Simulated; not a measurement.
A structure of (CaO)10/(CdO)10 rock salt (001) superlattice on CaO off equilibrium:

```xyz
40
Lattice="3.4162 0.0000 0.0000 0.0000 3.4162 0.0000 0.0000 0.0000 47.8033" Properties=species:S:1:pos:R:3 pbc="T T T"
Ca     0.0000     0.0000     0.0000
O      1.7081     1.7081     0.0000
Ca     1.7081     1.7081     2.4156
O      0.0000     0.0000     2.4156
Ca     0.0000     0.0000     4.8312
O      1.7081     1.7081     4.8312
Ca     1.7081     1.7081     7.2468
O      0.0000     0.0000     7.2468
Ca     0.0000     0.0000     9.6625
O      1.7081     1.7081     9.6625
Ca     1.7081     1.7081    12.0781
O      0.0000     0.0000    12.0781
Ca     0.0000     0.0000    14.4937
O      1.7081     1.7081    14.4937
Ca     1.7081     1.7081    16.9093
O      0.0000     0.0000    16.9093
Ca     0.0000     0.0000    19.3250
O      1.7081     1.7081    19.3250
Ca     1.7081     1.7081    21.7406
O      0.0000     0.0000    21.7406
Cd     0.0000     0.0000    24.1307
O      1.7081     1.7081    24.1307
Cd     1.7081     1.7081    26.4954
O      0.0000     0.0000    26.4954
Cd     0.0000     0.0000    28.8602
O      1.7081     1.7081    28.8602
Cd     1.7081     1.7081    31.2249
O      0.0000     0.0000    31.2249
Cd     0.0000     0.0000    33.5896
O      1.7081     1.7081    33.5896
Cd     1.7081     1.7081    35.9543
O      0.0000     0.0000    35.9543
Cd     0.0000     0.0000    38.3190
O      1.7081     1.7081    38.3190
Cd     1.7081     1.7081    40.6837
O      0.0000     0.0000    40.6837
Cd     0.0000     0.0000    43.0484
O      1.7081     1.7081    43.0484
Cd     1.7081     1.7081    45.4131
O      0.0000     0.0000    45.4131
```

Method: PBE (plane waves to 420 eV, PAW). Spin–orbit coupling is left out. Its k-point mesh 9×9×1, Fermi–Dirac width 0.01 eV.

Problem. What forces act on the atoms (eV/Å, in the order given), and what is the pressure?

Solution. 
```tsv
atom	Fx	Fy	Fz
Ca1	0.000	0.000	-0.486
O2	0.000	0.000	0.403
Ca3	0.000	0.000	-0.027
O4	0.000	0.000	0.037
Ca5	0.000	0.000	-0.006
O6	0.000	0.000	-0.003
Ca7	0.000	0.000	0.000
O8	0.000	0.000	0.001
Ca9	0.000	0.000	0.000
O10	0.000	0.000	0.000
Ca11	0.000	0.000	0.000
O12	0.000	0.000	0.000
Ca13	0.000	0.000	0.000
O14	0.000	0.000	-0.001
Ca15	0.000	0.000	0.006
O16	0.000	0.000	0.003
Ca17	0.000	0.000	0.027
O18	0.000	0.000	-0.037
Ca19	0.000	0.000	0.486
O20	0.000	0.000	-0.403
Cd21	0.000	0.000	0.129
O22	0.000	0.000	-0.060
Cd23	0.000	0.000	-0.019
O24	0.000	0.000	-0.050
Cd25	0.000	0.000	-0.002
O26	0.000	0.000	0.002
Cd27	0.000	0.000	-0.002
O28	0.000	0.000	0.001
Cd29	0.000	0.000	-0.001
O30	0.000	0.000	0.002
Cd31	0.000	0.000	0.001
O32	0.000	0.000	-0.002
Cd33	0.000	0.000	0.002
O34	0.000	0.000	-0.001
Cd35	0.000	0.000	0.002
O36	0.000	0.000	-0.002
Cd37	0.000	0.000	0.019
O38	0.000	0.000	0.050
Cd39	0.000	0.000	-0.129
O40	0.000	0.000	0.060
```

Pressure: -1.10 GPa.
